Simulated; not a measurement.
The starting structures come from a database of crystals and need not be the phases stable at ambient conditions.

 Where the default PAW files enter, the runs use the earlier of the program's two default sets.

Inside the gap of an insulator the Bloch states are evanescent, with a wavenumber k + iκ along the transport direction.

Here is the system:

```
CELL_PARAMETERS angstrom
      3.94280     0.00000     0.00000
      0.00000     5.56472     0.00000
      0.00000     0.00000     3.94280
ATOMIC_POSITIONS crystal
  Al 0.50000 0.50000 0.50000
  Ga 0.00000 0.00000 0.00000
  P  0.50000 0.74961 0.00000
  P  0.00000 0.25039 0.50000
```

Space group of this cell: P-4m2. The cell is strained (all lengths scaled by 1.02); by PBEsol its mean pressure is -4.7 GPa.

Transport runs along the normal of the first two printed cell vectors, the (100) plane of the conventional cell.

The gap is the functional's own, uncorrected, and κ follows it; spin-orbit coupling is left out. Mid-gap values are interpolated between the computed energies.

Give the band gap and the smallest decay constant κ at mid-gap that PBEsol yields.

Gap 1.47 eV on a 8×6×8 mesh; κ = 0.107 1/Å, at the zone centre.
